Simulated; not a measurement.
What H interstitial (started 1.99 Å from the nearest host atom) does to ZrN

Base system: an 8-atom supercell of ZrN in the rock salt structure (space group Fm-3m, No. 225; a = 4.5862 Å) at its relaxed geometry.

Perturbation: a neutral H interstitial (started 1.99 Å from the nearest host atom), atoms relaxed at fixed cell, starting from a slightly rattled geometry.

Calculations: unnamed code, r2SCAN, PAW, cutoff 500 eV, no spin-orbit coupling. k-mesh 7×7×7 (Γ-centred); smearing 0.05 eV (Fermi–Dirac).

```json
[
 {"quantity": "largest displacement of a host atom from its site in the perfect cell", "base": "–", "changed": "0.14 Å", "shift": "–"},
 {"quantity": "final site of the added atom", "base": "–", "changed": "4 Zr at 1.97 Å (tetrahedral)", "shift": "–"}
]
```

Final structure:

```xyz
9
Lattice="-4.5862 0.0000 0.0000 0.0000 0.0000 4.5862 0.0000 4.5862 0.0000" Properties=species:S:1:pos:R:3 pbc="T T T"
N      0.0863    -0.0812    -0.0818
N     -2.3658     2.3709    -0.0816
N     -2.3658    -0.0812     2.3703
N      0.0862     2.3709     2.3706
Zr    -2.2760     2.2811     2.2807
Zr    -4.5895     4.5947     2.2807
Zr    -4.5894     2.2813     4.5944
Zr    -2.2760     4.5948     4.5942
H     -1.1399     1.1449     1.1445
```

In so small a cell the defect repeats every few ångströms: this is an ordered compound, not a dilute defect. The final runs are not spin-polarised. An odd electron count without spin: Zr4HN4 and ZrN. The defect cell is not spin-polarised.
